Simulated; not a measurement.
Consider interstitial H in monoclinic ZrO2 strained by -1.5 % along x and y, z held, charge state +1. Level of theory: PBE, PAW (plane waves to 420 eV).

Settings: 96 host sites, the strained lattice (strain from the relaxed PBE one, atoms relaxed), the Γ point alone, smearing 0.01 eV, spin-restricted, no image-charge correction. No zero-point or tunnelling terms. The charge state is imposed; whether it is stable for some Fermi level was not computed. Sites that were not tried may lie lower. The start lies 0.032 eV above the lowest site run (PBE).

Barriers: single points on a 2×2×2 k-point mesh shifted by half a step at the bands' geometries.

The step: one H atom jumps by itself (a rearrangement that moves the defect's centre by under 1 Å). Atoms about the jump, Cartesian Å from the middle of the jump, before and after:

```json
[
 {"atom": "H1", "x0": "-0.09", "y0": "0.35", "z0": "-0.33", "x1": "0.09", "y1": "-0.35", "z1": "0.33"},
 {"atom": "O2", "x0": "-0.70", "y0": "1.09", "z0": "-0.13", "x1": "-0.85", "y1": "1.21", "z1": "-0.08"},
 {"atom": "O3", "x0": "-0.37", "y0": "-1.30", "z0": "0.95", "x1": "-0.26", "y1": "-1.14", "z1": "0.80"},
 {"atom": "Zr4", "x0": "-2.17", "y0": "-0.28", "z0": "0.73", "x1": "-2.22", "y1": "-0.16", "z1": "0.66"},
 {"atom": "O5", "x0": "1.49", "y0": "0.93", "z0": "1.64", "x1": "1.46", "y1": "0.88", "z1": "1.65"},
 {"atom": "O6", "x0": "1.91", "y0": "0.83", "z0": "-1.00", "x1": "1.91", "y1": "0.81", "z1": "-0.99"},
 {"atom": "Zr7", "x0": "0.96", "y0": "2.46", "z0": "0.26", "x1": "0.85", "y1": "2.39", "z1": "0.23"},
 {"atom": "O8", "x0": "-1.30", "y0": "0.49", "z0": "2.54", "x1": "-1.33", "y1": "0.43", "z1": "2.56"},
 {"atom": "Zr9", "x0": "0.40", "y0": "-0.64", "z0": "2.88", "x1": "0.42", "y1": "-0.62", "z1": "2.93"},
 {"atom": "O10", "x0": "0.08", "y0": "-2.08", "z0": "-1.66", "x1": "0.13", "y1": "-2.15", "z1": "-1.70"},
 {"atom": "Zr11", "x0": "0.85", "y0": "-2.78", "z0": "0.23", "x1": "0.92", "y1": "-2.88", "z1": "0.19"},
 {"atom": "O12", "x0": "-0.38", "y0": "0.49", "z0": "-2.74", "x1": "-0.40", "y1": "0.44", "z1": "-2.73"},
 {"atom": "Zr13", "x0": "1.32", "y0": "-0.67", "z0": "-2.45", "x1": "1.31", "y1": "-0.66", "z1": "-2.45"},
 {"atom": "O14", "x0": "-2.70", "y0": "-1.71", "z0": "-0.74", "x1": "-2.69", "y1": "-1.66", "z1": "-0.76"},
 {"atom": "O15", "x0": "1.97", "y0": "-1.74", "z0": "1.88", "x1": "1.93", "y1": "-1.77", "z1": "1.88"},
 {"atom": "Zr16", "x0": "-1.61", "y0": "1.95", "z0": "-2.04", "x1": "-1.60", "y1": "1.92", "z1": "-1.99"},
 {"atom": "O17", "x0": "2.44", "y0": "-1.68", "z0": "-0.77", "x1": "2.45", "y1": "-1.69", "z1": "-0.76"},
 {"atom": "Zr18", "x0": "3.07", "y0": "-0.21", "z0": "0.66", "x1": "3.07", "y1": "-0.21", "z1": "0.66"},
 {"atom": "O19", "x0": "-3.11", "y0": "0.82", "z0": "-0.96", "x1": "-3.21", "y1": "0.84", "z1": "-0.98"},
 {"atom": "O20", "x0": "0.09", "y0": "3.07", "z0": "-1.62", "x1": "0.10", "y1": "3.03", "z1": "-1.68"}
]
```

Problem. Predict the transition state.

Solution. 
| atom | x | y | z |
|---|---|---|---|
| H1 | -0.19 | -0.01 | 0.20 |
| O2 | -0.71 | 1.04 | -0.11 |
| O3 | -0.25 | -1.11 | 0.78 |
| Zr4 | -2.24 | -0.25 | 0.69 |
| O5 | 1.49 | 0.90 | 1.64 |
| O6 | 1.94 | 0.80 | -1.02 |
| Zr7 | 0.91 | 2.39 | 0.23 |
| O8 | -1.34 | 0.43 | 2.54 |
| Zr9 | 0.40 | -0.63 | 2.88 |
| O10 | 0.11 | -2.16 | -1.72 |
| Zr11 | 0.87 | -2.82 | 0.20 |
| O12 | -0.39 | 0.44 | -2.76 |
| Zr13 | 1.31 | -0.68 | -2.45 |
| O14 | -2.70 | -1.71 | -0.76 |
| O15 | 1.94 | -1.78 | 1.87 |
| Zr16 | -1.60 | 1.90 | -2.01 |
| O17 | 2.44 | -1.70 | -0.78 |
| Zr18 | 3.07 | -0.23 | 0.65 |
| O19 | -3.16 | 0.81 | -0.97 |
| O20 | 0.09 | 3.01 | -1.66 |
It lies 0.22 eV above the start and 0.25 eV above the end. The saddle point's order was not checked.
